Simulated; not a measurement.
Consider a 48-atom cell of (Zr,Si)O2 started in the polar orthorhombic (Pca2_1) structure, site fractions Zr 0.875, Si 0.125, short-range order 0.00 in the first shell of the mixed sites (0 is random, a negative value favours unlike neighbours), space group P1 at the end. Its start:

```yaml
crystal:
  lattice:
    - [5.33236, -0.03630, -0.00482]
    - [-0.06928, 10.07477, -0.11168]
    - [-0.00938, -0.11339, 10.16513]
  atoms:
    - { symbol: Zr, position: [0.52069, 0.37844, 0.13611] }
    - { symbol: Zr, position: [0.55038, 0.37216, 0.64197] }
    - { symbol: Zr, position: [0.53177, 0.87441, 0.12390] }
    - { symbol: Zr, position: [0.49213, 0.86855, 0.61707] }
    - { symbol: Zr, position: [0.96751, 0.37874, 0.38716] }
    - { symbol: Si, position: [0.92618, 0.36464, 0.90745] }
    - { symbol: Zr, position: [0.96635, 0.87745, 0.38917] }
    - { symbol: Zr, position: [0.97603, 0.85038, 0.86204] }
    - { symbol: Zr, position: [0.46335, 0.14289, 0.37253] }
    - { symbol: Zr, position: [0.49359, 0.11367, 0.88139] }
    - { symbol: Zr, position: [0.45372, 0.65170, 0.37501] }
    - { symbol: Zr, position: [0.48626, 0.62111, 0.88298] }
    - { symbol: Zr, position: [0.01352, 0.14015, 0.12326] }
    - { symbol: Zr, position: [0.04900, 0.14060, 0.63046] }
    - { symbol: Zr, position: [0.02845, 0.64181, 0.12814] }
    - { symbol: Si, position: [0.06291, 0.58216, 0.68606] }
    - { symbol: O, position: [0.87463, 0.46860, 0.05382] }
    - { symbol: O, position: [0.87708, 0.48846, 0.58155] }
    - { symbol: O, position: [0.84318, 0.98153, 0.02982] }
    - { symbol: O, position: [0.84122, 0.98279, 0.55470] }
    - { symbol: O, position: [0.62588, 0.47599, 0.31945] }
    - { symbol: O, position: [0.64269, 0.44566, 0.83751] }
    - { symbol: O, position: [0.63722, 0.98354, 0.28988] }
    - { symbol: O, position: [0.63900, 0.94332, 0.79764] }
    - { symbol: O, position: [0.12752, 0.04095, 0.29660] }
    - { symbol: O, position: [0.16406, 0.00415, 0.78416] }
    - { symbol: O, position: [0.12545, 0.54086, 0.30893] }
    - { symbol: O, position: [0.11873, 0.49125, 0.82615] }
    - { symbol: O, position: [0.34797, 0.04025, 0.05286] }
    - { symbol: O, position: [0.34553, 0.02896, 0.53205] }
    - { symbol: O, position: [0.37544, 0.54616, 0.06898] }
    - { symbol: O, position: [0.33741, 0.53275, 0.60150] }
    - { symbol: O, position: [0.26518, 0.27564, 0.24750] }
    - { symbol: O, position: [0.36999, 0.22428, 0.73582] }
    - { symbol: O, position: [0.27119, 0.77770, 0.24742] }
    - { symbol: O, position: [0.26217, 0.72619, 0.74761] }
    - { symbol: O, position: [0.17516, 0.27731, 0.98354] }
    - { symbol: O, position: [0.22879, 0.27865, 0.50289] }
    - { symbol: O, position: [0.22965, 0.77085, 0.99716] }
    - { symbol: O, position: [0.20950, 0.76970, 0.49815] }
    - { symbol: O, position: [0.70760, 0.24786, 0.00249] }
    - { symbol: O, position: [0.73066, 0.24421, 0.50940] }
    - { symbol: O, position: [0.73187, 0.73421, 0.99895] }
    - { symbol: O, position: [0.69086, 0.75373, 0.49437] }
    - { symbol: O, position: [0.76975, 0.24625, 0.25435] }
    - { symbol: O, position: [0.86905, 0.25073, 0.77417] }
    - { symbol: O, position: [0.76940, 0.74169, 0.24950] }
    - { symbol: O, position: [0.81432, 0.68692, 0.74837] }
```

Calculation: PBE (plane waves to 420 eV, PAW). Scalar-relativistic, without spin–orbit coupling; PBE gaps are too small against experiment. Its k-point mesh 4×2×2, Fermi–Dirac width 0.01 eV.

Question: Predict the alloy's volume, bond lengths and gap.

Answer: 
- volume per atom = 11.41 Å³
- O–Zr bonds = 2.189 Å on average, from 1.979 to 2.899 (98)
- O–Si bonds = 1.816 Å on average, from 1.715 to 1.952 (11)
- check of the structure type = not passed: over a tenth of the atoms count other neighbours than the ideal type within 1.2 times their shortest bond (scaled by covalent radii), so no mixing enthalpy is given
- PBE gap over the mesh and listed points off it = 3.68 eV
